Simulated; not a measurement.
```xyz
8
Lattice="14.0000 0.0000 0.0000 0.0000 14.0000 0.0000 0.0000 0.0000 5.1210" Properties=species:S:1:pos:R:3 pbc="T T T"
K      5.6701     5.6701     0.0000
F      5.7228     5.7228     2.5605
F      5.7228     8.2772     0.0000
K      5.6701     8.3299     2.5605
F      8.2772     5.7228     0.0000
K      8.3299     5.6701     2.5605
K      8.3299     8.3299     0.0000
F      8.2772     8.2772     2.5605
```

All values below come from PBE (plane waves to 420 eV, PAW). Mesh 1×1×58. No spin polarisation. It repeats along c; a and b span vacuum. A hypothetical model. It keeps the symmetry and period of its start, so it need not be a minimum against all distortions.

Tabulate the two highest filled and two lowest empty levels along the axis, from the valence top.


```csv
k (2π/c),v2 (eV),v1 (eV),c1 (eV),c2 (eV)
0.000,-0.06,0.00,–,–
0.042,-0.07,-0.01,–,–
0.083,-0.09,-0.04,–,–
0.125,-0.12,-0.08,–,–
0.167,-0.15,-0.14,–,–
0.208,-0.18,-0.18,–,–
0.250,-0.19,-0.19,–,–
0.292,-0.20,-0.20,–,–
0.333,-0.20,-0.20,–,–
0.375,-0.21,-0.21,–,–
0.417,-0.21,-0.21,–,–
0.458,-0.21,-0.21,–,–
0.500,-0.21,-0.21,–,–
```
A dash stands for levels within 1 eV of the vacuum level or above it.
